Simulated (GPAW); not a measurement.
GPAW run on Cs2SnI6 (Fm-3m, 9 atoms in the cell): self-consistent single point.

Method: LDA (Perdew-Wang 92), GPAW PAW datasets LDA (gpaw-data 1.0.1), then spin-orbit coupling non-self-consistently (plane waves; GPAW).

```xyz
9
Lattice="0.0000 5.8898 5.8898 5.8898 0.0000 5.8898 5.8898 5.8898 0.0000" Properties=species:S:1:pos:R:3 pbc="T T T"
Cs     2.9449     2.9449     2.9449
Cs     8.8346     8.8346     8.8346
Sn     0.0000     0.0000     0.0000
I      8.8941     5.8898     5.8898
I      2.8854     5.8898     5.8898
I      5.8898     8.8941     5.8898
I      5.8898     2.8854     5.8898
I      5.8898     5.8898     8.8941
I      5.8898     5.8898     2.8854
```

Reference input (self-consistent single point, DFT PBE, plane waves, GPAW PAW datasets PBE (gpaw-data 1.0.1)): mode = pw; ecut = 600 eV; xc = PBE; kpts = 3 3 3; mesh shift (steps) = 0 0 0; occupations.name = fermi-dirac; occupations.width = 0.02 eV; nbands = -4; convergence.bands = -2; symmetry.symmorphic = false; symmetry.tolerance = 0.0005; maxiter = 100. This run's input differs from it in these lines:

```diff
@@ -2,2 +2,3 @@
 from ase.units import GPa
+from gpaw.spinorbit import soc_eigenstates
 from gpaw import GPAW, PW, FermiDirac
@@ -20,6 +21,6 @@
 calc = GPAW(mode=PW(600),
-            xc='PBE',
+            xc='LDA',
             kpts=(3, 3, 3),
             occupations=FermiDirac(0.02),
-            nbands=-4,
+            nbands=-30,
             convergence={'bands': -2},
@@ -39 +40,7 @@
 
+soc = soc_eigenstates(calc, n2=-2)
+eig_soc = soc.eigenvalues()
+ne = calc.get_number_of_electrons()
+print('Fermi level with spin-orbit (eV):', round(soc.fermi_level, 4))
+print('Lowest level ne + 1 less highest level ne (eV):', round(eig_soc[:, round(ne)].min() - eig_soc[:, round(ne) - 1].max(), 4))
+
```

Its files differ too (potentials: LDA instead of PBE PAW datasets).

Output, abridged:

```
     iter     time        total  log10-change:
                         energy   eigst   dens
iter:   1 --:--:--   -27.376881   +1.81
iter:   2 --:--:--   -27.266393   +0.58  -1.32
iter:   3 --:--:--   -26.840061   +0.01  -1.35
iter:   4 --:--:--   -26.834248   -0.50  -1.60
iter:   5 --:--:--   -26.765374   -0.77  -1.80
iter:   6 --:--:--   -26.771902   -0.91  -2.05
iter:   7 --:--:--   -26.756975c  -1.41  -2.15
iter:   8 --:--:--   -26.757091c  -1.79  -2.78
iter:   9 --:--:--   -26.756977c  -1.65  -2.88
iter:  10 --:--:--   -26.756798c  -2.03  -3.01
iter:  11 --:--:--   -26.756801c  -2.28  -3.51
   [... 3 lines left out ...]
   [... lines left out ...]
iter:  17 --:--:--   -26.756800c  -4.21  -3.75
iter:  18 --:--:--   -26.756792c  -3.91  -3.77
iter:  19 --:--:--   -26.756792c  -4.12  -4.56c
iter:  20 --:--:--   -26.756792c  -4.18  -4.61c
iter:  21 --:--:--   -26.756792c  -4.30  -4.65c
iter:  22 --:--:--   -26.756792c  -4.12  -4.88c
iter:  23 --:--:--   -26.756792c  -4.14  -4.97c
   [... 57 lines left out ...]
iter:  81 --:--:--   -26.756792c  -7.05  -12.26c
iter:  82 --:--:--   -26.756792c  -7.21  -12.45c
iter:  83 --:--:--   -26.756792c  -7.30  -12.51c
iter:  84 --:--:--   -26.756792c  -7.36  -12.65c
iter:  85 --:--:--   -26.756792c  -7.42c -12.69c
Converged after 85 iterations.

Dipole moment: (-0.000000, -0.000000, -0.000000) |e|*Ang

Energy contributions relative to reference atoms: (reference = -1751435.028715)

Kinetic:        +26.132986
Potential:      -25.847863
External:        +0.000000
XC:             -26.858550
Entropy (-ST):   -0.004648
Local:           -0.181042
SIC:             +0.000000
--------------------------
Free energy:    -26.759116
Extrapolated:   -26.756792

Showing only first 2 kpts
 Kpt  Band  Eigenvalues  Occupancy
  0    35      2.07228    1.65777
  0    36      2.07228    1.65777
  0    37      2.07228    1.65777
  0    38      5.82573    0.00000

  1    35      1.55602    2.00000
  1    36      1.84385    2.00000
  1    37      3.25624    0.00000
  1    38      6.03419    0.00000

Fermi level: 2.10383

No gap
   [... lines left out ...]
  6 I    -0.00000   -0.06944   -0.00000
  7 I    -0.00000   -0.00000    0.06944
  8 I    -0.00000    0.00000   -0.06944

Stress tensor:
     0.009489     0.000000     0.000000
     0.000000     0.009489    -0.000000
     0.000000    -0.000000     0.009489
Stress (GPa, Voigt): [ 1.5204  1.5204  1.5204 -0.      0.      0.    ]
Fermi level with spin-orbit (eV): 2.3948
Lowest level ne + 1 less highest level ne (eV): 0.0
```

The run converged in 85 iterations. 

The starting cell comes from a database of computed structures (which also holds hypothetical and non-ambient phases and stackings), without a prior relaxation at this level. The run gives no clean gap (levels at the Fermi energy touch, overlap or are partly filled at this smearing), which alone does not show that the compound is a metal.

Cost on one core of a shared machine: roughly 4 min.
